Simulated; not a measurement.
Cell and atoms of molten Si₄₆Ge₁₂H₈: The frame is taken from the liquid, at a set temperature of 1800 K (mean kinetic temperature of the stretch 1868 K), run with the CHGNet potential and a short-range wall. The volume is set by the preparation, not predicted. It is a model cell: composition and starting density were chosen by hand, and all elements were melted together. Levels lie close to the Fermi energy in this frame, and no moments were tried. The stretch lasted under a few ps.

```xyz
66
Lattice="11.7603 0.0000 0.0000 0.0000 11.7603 0.0000 0.0000 0.0000 11.7603" Properties=species:S:1:pos:R:3 pbc="T T T"
Si    11.5015     9.7890     3.8500
Si     8.0939     4.1375     5.3916
Si     5.3185     6.0729    11.7572
Si     5.6012     9.1108     2.7733
Si     9.8062     5.3189     4.0015
Si     7.7510     6.5211     8.7528
Si     3.8883     4.9470     7.2296
Si     6.5425     1.6770    10.0296
Si     7.0222     1.8728     0.7846
Si     3.4741     1.8589     9.2386
Si     2.3424     8.4657     9.9540
Si     5.6468     8.8476     5.2525
Si     9.0550     1.7633     1.9920
Si     0.7320     8.3196     0.1255
Si     6.8702     6.9601     2.9841
Si     2.8919     5.6597     9.7157
Si     9.1783     6.5627    10.7016
Si     4.3838     8.2446    11.5100
Si     0.2133     8.0166     5.9994
Si     9.8979     5.3343     1.6257
Si     9.1134     7.3335     2.7222
Si     8.5626     0.1562     9.4875
Si     5.7540     9.3321     9.0550
Si     4.8137    11.1483     0.8647
Si     2.6074     9.5087     4.8932
Si    10.1876    11.5945     1.0236
Si     2.4869     1.5440     7.0863
Si     4.7129     3.8613     9.1459
Si     3.2532     6.0067     0.0190
Si     1.8543     6.5513     7.1475
Si     9.5968     4.2784     7.7728
Si     6.5844     8.6463     0.8070
Si     4.2679     7.4629     8.5945
Si     3.6711     7.7205     5.8070
Si     0.1348     0.5856     7.1223
Si     4.8532     0.1291    10.3274
Si     7.5501     4.2214     3.2038
Si     7.8589     9.9868     8.2856
Si     7.4240    10.8989     0.0406
Si     8.9647     8.8934    10.1073
Si     5.8986     5.1769     5.7711
Si    10.9011     5.5372     6.3751
Si     7.9887     4.9756     0.4456
Si     9.2283     6.9124     6.7864
Si    11.2605     9.7847    10.3038
Si    11.5344     7.2434     3.6642
Ge     5.5009     4.1333     1.7608
Ge     7.2279     7.0633     5.3534
Ge     2.4346     8.2946     2.9988
Ge     0.7045     2.9012     7.5822
Ge     4.5188     7.1371     2.7216
Ge     2.2654     2.7416    11.3036
Ge     2.4391    10.3418     0.5702
Ge     9.8813     2.3562     6.4258
Ge    11.2573     0.4246    10.3498
Ge     5.5843     2.0252     7.2844
Ge     1.1126     0.6466     0.5772
Ge     4.1791    11.5654     7.4759
H      7.2361     1.8267     7.0456
H      5.5478     2.6149     1.4116
H      3.1087    10.6864     3.9232
H      1.0124     7.1292    11.1895
H      0.6435    11.2863     7.9408
H     11.1841    11.5762     5.9493
H     10.1428     3.8855     3.6865
H      5.7329     3.8196     5.0533
```

Computed with PBE, scalar-relativistic without spin-orbit coupling (plane waves to 420 eV, PAW). Sampling: one k-point at (1/4, 1/4, 1/4); Fermi-Dirac width 0.1 eV; no spin polarisation. One k-point is coarse where levels lie close to the Fermi energy, as here: forces can move by some tenths of an eV/Å on a denser mesh.

### Question
What static pressure (without the ions' kinetic part) does the frame have on this sampling and cutoff?

### Answer
-0.87 GPa

### Question
Predict the force on each atom.

### Answer

```tsv
atom	Fx	Fy	Fz
Si1	0.62	-0.79	0.55
Si2	0.77	-0.20	1.79
Si3	4.56	-0.58	0.39
Si4	0.14	2.53	1.37
Si5	0.36	0.45	1.35
Si6	0.85	-0.07	-0.18
Si7	0.20	0.58	-0.42
Si8	0.98	0.09	0.38
Si9	0.13	-0.18	-1.11
Si10	-0.84	-0.25	0.71
Si11	0.57	-0.20	-0.09
Si12	-0.02	0.74	-0.14
Si13	-0.25	0.26	-0.18
Si14	-0.74	2.91	0.92
Si15	0.58	-0.83	-0.50
Si16	-0.49	-0.23	-3.48
Si17	-0.32	-0.13	-0.20
Si18	0.31	1.27	-0.64
Si19	-0.25	0.21	-0.27
Si20	0.38	0.32	-0.54
Si21	1.43	0.05	-0.23
Si22	-0.36	0.49	0.96
Si23	-0.94	0.26	0.69
Si24	0.63	-0.39	0.05
Si25	-1.15	2.50	0.34
Si26	0.08	0.05	-0.23
Si27	0.56	-0.45	-0.81
Si28	0.60	-0.34	0.22
Si29	-3.40	0.15	3.23
Si30	0.19	-0.20	-0.12
Si31	-0.95	0.98	0.91
Si32	0.70	0.07	-1.37
Si33	-0.32	0.20	-0.54
Si34	0.11	-0.84	0.66
Si35	-0.65	-0.07	-0.76
Si36	-0.24	-0.78	-0.45
Si37	-0.13	0.10	-1.83
Si38	0.37	-0.51	-0.31
Si39	0.32	0.39	-0.34
Si40	0.18	0.06	0.27
Si41	-0.84	-1.03	0.72
Si42	2.18	-0.39	-1.25
Si43	-1.49	-0.35	-0.28
Si44	-1.74	1.13	0.95
Si45	-0.44	-1.10	0.50
Si46	0.30	0.62	-0.14
Ge47	0.07	2.00	0.60
Ge48	0.86	0.51	0.62
Ge49	-1.99	-0.75	-1.71
Ge50	-0.96	1.26	0.40
Ge51	-1.22	-2.70	-0.45
Ge52	0.16	-0.10	-0.33
Ge53	0.12	-1.33	0.18
Ge54	-0.32	-0.56	-0.46
Ge55	-0.97	0.24	-0.45
Ge56	0.61	0.25	0.26
Ge57	-0.41	0.44	0.39
Ge58	0.48	-0.31	0.30
H59	-0.23	0.05	-0.03
H60	0.20	-2.03	-0.66
H61	-0.08	-0.45	1.07
H62	0.15	-2.10	-0.88
H63	0.33	-1.16	0.84
H64	0.57	0.39	0.22
H65	0.62	-0.52	-0.10
H66	-0.52	0.34	-0.33
```
(forces in eV/Å)
